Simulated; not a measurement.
A set of related cells and their work function (top / bottom face where they differ).

Cell A: a slab of Ir (fcc, Fm-3m) cut along (111), 5 atoms, hexagonal cell of 2.74 Å (6.5 Å²), symmetry P-3m1 within 0.02 Å, 8.8 Å thick under 16 Å of vacuum, in-plane vectors held at the crystal's; planes from bottom to top: Ir × 5; all atoms within 0.5 Å of the crystal's sites, in a cell too small to show a reconstruction; spin state with PBE: run without spin, k-point mesh 19×19×1.
```
Ir
1.0
    2.73751     0.00000     0.00000
    1.36876     2.37076     0.00000
    0.00000     0.00000    24.94068
Ir
5
Direct
  0.66667   0.66667   0.32281
  0.00000   0.00000   0.41059
  0.33333   0.33333   0.50000
  0.66667   0.66667   0.58941
  0.00000   0.00000   0.67719
```

Cell B: a slab of Ir (fcc, Fm-3m) cut along (111), 21 atoms, hexagonal cell of 5.48 Å (26.0 Å²), symmetry P3m1 within 0.02 Å, 9.9 Å thick under 16 Å of vacuum, in-plane vectors held at the crystal's; planes from bottom to top: Ir4 × 5 | H; added, foreign or displaced atoms, above the top plane: H bound to 3 Ir at 1.90 Å; spin state with PBE: run without spin, k-point mesh 10×10×1.
```xyz
21
Lattice="5.4750 0.0000 0.0000 2.7375 4.7415 0.0000 0.0000 0.0000 25.8483" Properties=species:S:1:pos:R:3 pbc="T T T"
Ir     5.4750     1.5805     8.0464
Ir     2.7375     1.5788     8.0456
Ir     6.8423     3.9521     8.0456
Ir     4.1077     3.9521     8.0456
Ir     0.0000     0.0000    10.2351
Ir     2.7375     0.0000    10.2369
Ir     1.3688     2.3708    10.2351
Ir     4.1063     2.3708    10.2351
Ir     1.3697     0.7897    12.4632
Ir     4.1053     0.7897    12.4632
Ir     2.7375     3.1610    12.4643
Ir     5.4750     3.1622    12.4632
Ir     5.4750     1.5805    14.6937
Ir     2.7375     1.5809    14.6923
Ir     6.8441     3.9511    14.6923
Ir     4.1059     3.9511    14.6923
Ir     0.0000     0.0279    16.9038
Ir     2.7375     0.0000    16.8776
Ir     1.3446     2.3568    16.9038
Ir     4.1304     2.3568    16.9038
H      2.7375     3.1610    17.9163
```

Cell C: a slab of Ir (fcc, Fm-3m) cut along (111), 6 atoms, hexagonal cell of 2.74 Å (6.5 Å²), symmetry P3m1 within 0.02 Å, 9.9 Å thick under 16 Å of vacuum, in-plane vectors held at the crystal's; planes from bottom to top: Ir × 5 | H; added, foreign or displaced atoms, above the top plane: H bound to 3 Ir at 1.89 Å; spin state with PBE: run without spin, k-point mesh 19×19×1.
```
CELL_PARAMETERS angstrom
      2.73751     0.00000     0.00000
      1.36876     2.37076     0.00000
      0.00000     0.00000    25.84828
ATOMIC_POSITIONS crystal
  Ir 0.66667 0.66667 0.31052
  Ir 0.00000 0.00000 0.39519
  Ir 0.33333 0.33333 0.48116
  Ir 0.66667 0.66667 0.56731
  Ir 0.00000 0.00000 0.65427
  H  0.33333 0.33333 0.69427
```

Computed with an electronic-structure code (plane waves, PAW), its PAW set soft_1, cutoff 420 eV, 500 eV for r2SCAN. The structures are at rest with PBE, within the held lattices; other levels are single points on them. Neutral cells; Fermi-Dirac smearing of at most 0.10 eV in the solids, energies taken to zero width. The lattices are those relaxed with PBE, so at other levels the solids can be strained, which adds to the spread. Larger cells are relaxed from a start prepared with the learned potential CHGNet till forces fall under 0.03 eV/Å, which some starts already meet. Cells are local rest points, mostly with their start's symmetry. The runs are scalar-relativistic, without spin-orbit coupling. Values are for these cell sizes. A dispersion term ran beside these levels; it doesn't touch the electrons. Vacuum level less Fermi level; the slabs are metallic.

Task: Give the work function (top / bottom face where they differ) (eV) at the level r2SCAN, cell by cell.

Result: 
```csv
system,r2SCAN
A,5.56
B,5.44 / 5.56
C,4.98 / 5.57
```

With r2SCAN the top face's value is lowest for C and highest for A.

Task: And at the other levels?

Result: 
```csv
cell,PBE
A,5.52
B,5.38 / 5.52
C,4.88 / 5.52
```

With PBE the top face's value is lowest for C and highest for A.

The program is an electronic-structure code.
